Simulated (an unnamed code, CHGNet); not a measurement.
How the formation enthalpy of ZrCl4 (P2/c, No. 13) moves with the method

No measured value is used here.

```json
[
 {"level (code)": "CHGNet-r²SCAN (CHGNet)", "value (eV/atom)": "-2.164"},
 {"level (code)": "LDA (unnamed code)", "value (eV/atom)": "-2.014"},
 {"level (code)": "PBE (unnamed code)", "value (eV/atom)": "-1.868"},
 {"level (code)": "PBE-D3(BJ) (unnamed code)", "value (eV/atom)": "___"},
 {"level (code)": "r²SCAN (unnamed code)", "value (eV/atom)": "-2.106"}
]
```

Question: What belongs in the gaps?

Answer: 
- PBE-D3(BJ) (unnamed code), value (eV/atom): -1.934

CHGNet-r²SCAN: a reference is a gas molecule, outside the model's training data. Each level is taken at its own relaxed cell. The unnamed code's density-functional and Hartree–Fock values are scalar-relativistic unless marked +SOC, with PAW data made under PBE.

Machine-learned potentials (CHGNet-r²SCAN) are trained on DFT data, which may include these solids.
